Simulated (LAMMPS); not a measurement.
Melts of Fe (bcc) cooled to 300 K at several rates.

All values are model results, not measurements: classical MD, pair style meam, file library.meam (library.meam-Fe); code LAMMPS.

```csv
cooling rate (K/s),energy above the crystal,state,density,coordination number,rough cost
3e+12,-0.027 eV/atom,glass,6.95 g/cm³ (one sample),8.8 (counted to 2.90 Å),50 core-minutes
1e+13,-0.021 eV/atom,glass,6.96 g/cm³ (one sample),8.9 (counted to 2.94 Å),20 core-minutes
1e+14,-0.003 eV/atom,glass,6.98 g/cm³ (one sample),8.9 (counted to 2.94 Å),7 core-minutes
```

Energies compare the glass, relaxed at 0 K, with relaxed bcc Fe in the same potential. Their negative sign is a failure of this potential: it puts the glass below the bcc crystal, whereas in real iron the crystal is the more stable.

Costs are rough and include melting and analysis.

Caution: the potential MEAM library.meam-Fe is a first-neighbour MEAM set with a 4 Å cutoff, used here without a parameter file and away from the static properties it was fitted to.
